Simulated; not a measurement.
SrZrO3: element substitutions

The reference is SrZrO3 in the cubic perovskite structure (space group Pm-3m, No. 221; a = 4.130 Å).

Each row replaces one element on all its sites; cell and atoms are relaxed.

Level of theory: Kohn–Sham DFT with the PBEsol functional, run with PAW and 420 eV plane waves, no spin-orbit coupling.

```
case     shortest interatomic distance  band gap     density
-------  -----------------------------  --------  ----------
base                           2.065 Å   3.31 eV  5.35 g/cm³
Sr → K                      (withheld)      zero  (withheld)
Zr → Mo                        1.975 Å      zero  6.24 g/cm³
Zr → Ti                        1.946 Å   1.85 eV  5.17 g/cm³
```

Complete the table.


- Sr → K, shortest interatomic distance: 2.086 Å
- Sr → K, density: 4.08 g/cm³

The magnetic state is the one reached from the starting moments; the real material's order can differ, and small cells can't hold many antiferromagnetic ones. No phonon test of stability was made. For KZrO3 and SrMoO3 in this form, whether it has been made was not checked. No Hubbard U is applied, and correlation can decide whether such a compound is a metal. Spin-polarised in the final run: KZrO3; the other runs are not. Many cubic perovskites are stable only at high temperature; tilts and polar distortions were not tested.
